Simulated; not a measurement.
Take CsSnBr$_{3}$ in the cubic perovskite structure (space group Pm-3m, No. 221; a = 5.829 Å) as the base.

Levels (PAW): r2SCAN (500 eV, without spin-orbit coupling); HSE06 (420 eV, without spin-orbit coupling).

The geometry is relaxed with r2SCAN.

| Item | Result |
|---|---|
| r2SCAN lowest conduction level above the VBM at special points | R 0.64 eV; M 1.17 eV; X 1.63 eV; Γ 2.54 eV |

Problem. What does HSE06 give at this geometry for the lowest conduction level above the VBM at special points?

Solution. The lowest conduction level above the VBM at special points changes from R 0.64 eV; M 1.17 eV; X 1.63 eV; Γ 2.54 eV to R 0.90 eV; M 1.45 eV; X 1.95 eV; Γ 2.75 eV.

Single points use the geometry relaxed with r2SCAN. HSE06 gaps are upper bounds (no full band path). The levels and masses belong to the bands next to the band gap. Whether these cells are dynamically stable was not tested. Many cubic perovskites are stable only at high temperature; tilts and polar distortions were not tested.
